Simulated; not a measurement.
A computed series for Mg2Ge: pressure series

Start from Mg2Ge in the anti-fluorite structure (space group Fm-3m, No. 225; a = 6.364 Å).

Cell and atoms are relaxed at each pressure.

Method: plane-wave PAW DFT at the PBEsol level (unnamed code 420 eV), no spin-orbit coupling, earlier PAW set.

Notes on the quantities. enthalpy: H = E + PV relative to the base's energy.

| variant | enthalpy | density | band gap | shortest interatomic distance |
|---|---|---|---|---|
| base | – | 3.12 g/cm³ | 0.08 eV | 2.756 Å |
| pressure −2 GPa | -0.27 eV/atom | 3.00 g/cm³ | ? | 2.794 Å |
| pressure −1 GPa | -0.14 eV/atom | 3.06 g/cm³ | ? | 2.774 Å |
| pressure 3 GPa | +0.39 eV/atom | 3.29 g/cm³ | zero | 2.709 Å |
| pressure 5 GPa | +0.64 eV/atom | 3.39 g/cm³ | zero | 2.683 Å |
| pressure 7.5 GPa | +0.95 eV/atom | 3.50 g/cm³ | zero | 2.654 Å |
| pressure 10 GPa | +1.24 eV/atom | 3.60 g/cm³ | zero | 2.628 Å |

Question: Estimate the withheld band gaps. The table shows which way the gap changes with pressure but doesn't fix by how much, so the sizes are a matter of judgement.

Answer: 
- pressure −2 GPa, band gap: 0.12 eV
- pressure −1 GPa, band gap: 0.10 eV

Load acts through the strain it causes; cell and atoms are relaxed under it. No phonon test of stability was made. No other phases were tried under pressure. The final runs are not spin-polarised. Gaps under 0.05 eV, about the width of the smearing, are given as zero. A zero or small gap of Mg2Ge can be the functional's error rather than a property of the material.
